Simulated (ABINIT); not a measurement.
A self-consistent single point of SrAg5 (P6/mmm, 6 atoms in the cell) with ABINIT.

Method of the run: PBEsol, norm-conserving pseudopotentials (PseudoDojo nc-sr-04 PBEsol standard) (plane waves; ABINIT).

The change in words: lattice scaled by 0.98. Reference geometry:
```
CELL_PARAMETERS angstrom
      5.71045     0.00000     0.00000
     -2.85522     4.94540     0.00000
      0.00000     0.00000     4.60490
ATOMIC_POSITIONS crystal
  Sr 0.00000 0.00000 0.00000
  Ag 0.66667 0.33333 0.00000
  Ag 0.33333 0.66667 0.00000
  Ag 0.50000 0.00000 0.50000
  Ag 0.50000 0.50000 0.50000
  Ag 0.00000 0.50000 0.50000
```

Reference input (self-consistent single point, DFT, PBEsol, plane waves, norm-conserving pseudopotentials (PseudoDojo nc-sr-04 PBEsol standard)): pseudos = [Sr.upf, Ag.upf]; ecut = 1116 eV; ixc = -116133; occopt = 3; tsmear = 0.00183747 Ha; ngkpt = 5 5 5; nshiftk = 1; shiftk = 0 0 0; potentials = PseudoDojo nc-sr-04 PBEsol standard; nband = 66; kptopt = 1; nstep = 80. This run's input differs from it in these lines:

```diff
@@ -5,5 +5,5 @@
 rprim
-         5.7104501345   -0.0000000312    0.0000000000
-        -2.8552250402    4.9453948991    0.0000000000
-         0.0000000000    0.0000000000    4.6049000000
+         5.5962410741   -0.0000002672    0.0000000000
+        -2.7981203056    4.8464870694    0.0000000000
+         0.0000000000    0.0000000000    4.5128020000
 natom 6
@@ -14,7 +14,7 @@
          0.0000000000    0.0000000000    0.0000000000
-         5.3955934183    3.1151472732    0.0000000000
-         0.0000000341    6.2302946053    0.0000000000
-         5.3955934013   -0.0000000295    4.3509999156
-         2.6977967262    4.6727209392    4.3509999156
-        -2.6977966751    4.6727209687    4.3509999156
+         5.2876816244    3.0528440727    0.0000000000
+         0.0000002915    6.1056886502    0.0000000000
+         5.2876814787   -0.0000002525    4.2639799173
+         2.6438409580    4.5792663614    4.2639799173
+        -2.6438405207    4.5792666139    4.2639799173
 ecut 1116 eV
```

Output, abridged:

```
--- !BeginCycle
solver: {iscf: 7, nstep: 80, nline: 4, wfoptalg: 0, }
tolerances: {tolvrs: 1.00E-11, }
...

     iter   Etot(hartree)      deltaE(h)  residm     vres2
 ETOT  1  -807.51970431603    -8.075E+02 1.585E-01 2.330E+03
 ETOT  2  -808.29744005047    -7.777E-01 2.193E-02 2.519E+03
 ETOT  3  -808.72025600875    -4.228E-01 3.389E-03 1.043E+02
 ETOT  4  -808.72362271023    -3.367E-03 1.715E-03 4.572E+01
 ETOT  5  -808.72682728173    -3.205E-03 8.720E-04 3.386E+00
   [... 4 lines left out ...]
 ETOT 10  -808.72706317007    -1.196E-09 1.655E-04 8.973E-08
 ETOT 11  -808.72706317007    -4.547E-13 1.695E-04 1.059E-09
 ETOT 12  -808.72706317010    -3.422E-11 1.243E-04 4.752E-11
 ETOT 13  -808.72706317016    -5.957E-11 1.216E-04 8.890E-13
 At SCF step   13       vres2   =  8.89E-13 < tolvrs=  1.00E-11 =>converged.

 Cartesian components of stress tensor (hartree/bohr^3)
  sigma(1 1)= -3.53148702E-05  sigma(3 2)=  0.00000000E+00
  sigma(2 2)= -3.53148695E-05  sigma(3 1)=  0.00000000E+00
  sigma(3 3)= -1.26038500E-04  sigma(2 1)= -2.29419418E-13

 ----iterations are completed or convergence reached----

 reduced coordinates (array xred) for    6 atoms
       0.000000000000      0.000000000000      0.000000000000
       0.666666666667      0.333333333333      0.000000000000
       0.333333333333      0.666666666667      0.000000000000
       0.500000000000      0.000000000000      0.500000000000
       0.500000000000      0.500000000000      0.500000000000
       0.000000000000      0.500000000000      0.500000000000
 cartesian forces (eV/Angstrom) at end:
   [... lines left out ...]
 Fermi (or HOMO) energy (hartree) =   0.35408   Average Vxc (hartree)=  -0.42981
   [... lines left out ...]
total_energy        : -8.08727063170162E+02
total_energy_eV     : -2.20065825538937E+04
band_energy         : -7.40836368150344E+01
...

-Cartesian components of stress tensor (GPa)         [Pressure=  1.9287E+00 GPa]
- sigma(1 1)= -1.03899918E+00  sigma(3 2)=  0.00000000E+00
- sigma(2 2)= -1.03899916E+00  sigma(3 1)=  0.00000000E+00
- sigma(3 3)= -3.70818007E+00  sigma(2 1)= -6.74975117E-09

 Calculation completed.
```

The run converged in 13 iterations. Against the reference run the free energy falls by 3.1 meV/atom and the pressure goes from -2.67 to 1.93 GPa.

The starting cell comes from a database of computed structures (which also holds hypothetical and non-ambient phases and stackings), without a prior relaxation at this level. For this run, on top of that: lattice scaled by 0.98.

Cost on one core of a shared machine: roughly 7 min.
